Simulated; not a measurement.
Base system: HgSe in the zinc blende structure (space group F-43m, No. 216; a = 6.2600 Å). Axes: x, y, z lie along the cube axes.

Calculations: PBE (PAW, no SOC).

Base values:

| Property | Result |
|---|---|
| Pressure | 0.0 GPa |

The change: uniaxial strain ε_zz = −2.00 %, all other strain components held at zero, atoms relaxed at fixed cell.

**Question.** What does the calculation give for the pressure after the change?

**Answer.** The pressure (mean of the normal stresses, compression positive) goes from zero to 0.9 GPa.

**Question.** Predict the new valley order.

**Answer.** The valley order (the lowest conduction-band minima on the path, energy above the VBM, named in the base's zone) comes out as Γ 0.04 eV; L along [1-11] 1.11 eV.

With Hg present, leaving out spin-orbit coupling can change the band edges. No phonon test of stability was made. The final runs are not spin-polarised. Gaps under 0.05 eV, about the width of the smearing, are given as zero.
